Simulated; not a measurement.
# Worked sum: formation energy of CsPbH3 (Pm-3m) from the elements

We look at the formation energy of CsPbH3 (Pm-3m) from the elements. Reaction: Cs (bcc) + Pb (fcc) + 3/2 H2 (gas) → CsPbH3 (Pm-3m). The sign is products less reactants. The value is per atom of the solid.

CsPbH3 (Pm-3m), 5 atoms in the cell; this is a structure built by hand that this text hasn't matched to a measured one. Conventional cell: a = 4.6271 Å, b = 4.6271 Å, c = 4.6271 Å, α = 90.00°, β = 90.00°, γ = 90.00°.

Method: PAW, neutral cells at 0 K with nuclei at rest, on structures from PBE+D3(BJ). The program runs with its default PAW set. Other levels take these structures. The lattices are those relaxed with PBE+D3(BJ), so at other levels the solids can be strained, which adds to the spread. A dispersion term (D3(BJ), or D4 for r2SCAN) was computed beside these levels and is taken off wherever the name lacks it. The runs are scalar-relativistic, without spin-orbit coupling.

Total energies of the cells in eV, at zero smearing width. They compare only within one column; the weights balance every element.

| cell | atoms | weight | PBE | LDA |
|---|---|---|---|---|
| CsPbH3 (Pm-3m) | 5 | +1 | -17624.30946 | -17153.86584 |
| Cs (bcc) | 1 | −1 | -5670.76172 | -5504.85290 |
| Pb (fcc) | 1 | −1 | -11906.40558 | -11602.34514 |
| H2 (gas) | 2 | −3/2 | -31.74439 | -30.95272 |

PBE: (-17624.30946) − (-5670.76172) − (-11906.40558) − 3/2 × (-31.74439) = 0.474 eV; dividing by 5 atoms gives 0.09 eV/atom.

LDA: (-17153.86584) − (-5504.85290) − (-11602.34514) − 3/2 × (-30.95272) = -0.239 eV; dividing by 5 atoms gives -0.05 eV/atom.

What follows from the PBE value: A formula unit of CsPbH3 has 5 atoms, so it forms with 0.0949 × 5 = 0.474 eV, or 45.7 kJ/mol at 96.485 kJ/mol per eV.
